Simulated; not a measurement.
Worked example: self-consistent single point of MgTe (F-43m, 2 atoms in the cell) in the unnamed code.

Method of the run: PBE0, PAW files made with PBE (plane waves; the unnamed code).

```
CELL_PARAMETERS angstrom
      0.00000     3.20582     3.20582
      3.20582     0.00000     3.20582
      3.20582     3.20582     0.00000
ATOMIC_POSITIONS crystal
  Mg 0.00000 0.00000 0.00000
  Te 0.75000 0.75000 0.75000
```

Reference input (self-consistent single point, DFT, PBE0, plane waves, PAW files made with PBE): basis.ecutwfc = 420 eV; kpoints.mp_grid.grid = 7 7 7; hamiltonian.xc = pbe0; hamiltonian.pseudopotentials = {kind: paw} (the program's default PAW files); scf.occupations.method = fixed. This run's input differs from it in these lines:

Unnamed-code input:
```diff
@@ -11,3 +11,3 @@
 kpoints:
-  mp_grid: { grid: [7, 7, 7] }
+  mp_grid: { grid: [5, 5, 5] }
 hamiltonian:
```

Output (repeated stretches shortened):

```
   [... inner SCF lines left out ...]
SCF 1 stopped early in 4 iterations: F = -8905.596148 eV  dr2 = 2.17e-4
Functional: x = 0.75 pbe(κ = 0.804, μ = 0.2195149727645171) + 0.25 exact, c = pbe(β = 0.06672455060314922)
Exchange kernel: α = 0.2500, full range, Wigner–Seitz truncation, v(0) = 14138.9562 eV·Å³, q-mesh 5×5×5, nearest image of the exchange supercell L = 22.67 Å, …
SCF 2 stopped early in 5 iterations: F = -8909.879580 eV  dr2 = 2.50e-6
hybrid outer 1: dexx = +5.202e-3 eV, tail = 4.05e-5 eV
Exchange kernel: α = 0.2500, full range, Wigner–Seitz truncation, v(0) = 14138.9562 eV·Å³, q-mesh 5×5×5, nearest image of the exchange supercell L = 22.67 Å, …
SCF 3 converged in 3 iterations: F = -8909.879481 eV  dr2 = 6.91e-9
hybrid outer 2: dexx = +2.498e-7 eV, tail = 3.94e-8 eV, Δε = 2.87e-3 eV (about 1.97e-4 eV left of the loop's levels)
the search or the solves at the SCF's close seem to have found levels that the self-consistency loop had missed (the run counts 1) …
hybrid SCF converged: 2 outer / 8 inner (+4 warm-up), last move |dexx| = 2.50e-7 eV, tail = 3.94e-8 eV
Stability not checked (fock_operator)
Free energy (F): -8909.879481 eV
Frozen-core exchange: fock
Internal energy: -8909.879481 eV  (E = F + TS)
E sigma→0 (E₀):  -8909.879481 eV
Fermi energy:    3.624258 eV
--- Forces (eV/Å), atoms counted from 1 ---
  atom   1  Mg    -0.00000000     0.00000000    -0.00000000
  atom   2  Te     0.00000000    -0.00000000    -0.00000000
--- Stress (GPa, compression-positive) ---
        0.944037      -0.000000      -0.000000
        0.000000       0.944037       0.000000
       -0.000000       0.000000       0.944037
  P = ⅓ Tr σ = 0.9440 GPa (9.440 kbar)
  The stress holds the Pulay correction. Without it, at fixed plane waves, as pw.x and ABINIT print it: P = 0.9277 GPa
```

The run converged, with 12 iterations in all over 3 SCF loops. Against the reference run the free energy rises by 2.4 meV/atom, the pressure moves little (0.92 to 0.94 GPa) and the gap on the mesh goes from 4.023 to 4.038 eV.

The starting cell comes from a database of computed structures (which also holds hypothetical and non-ambient phases and stackings), without a prior relaxation at this level. Its lattice was rescaled by a random factor within 2.5 % of one. Spin-orbit coupling is off. The unnamed code's pressure includes its estimate of the finite-basis (Pulay) stress.
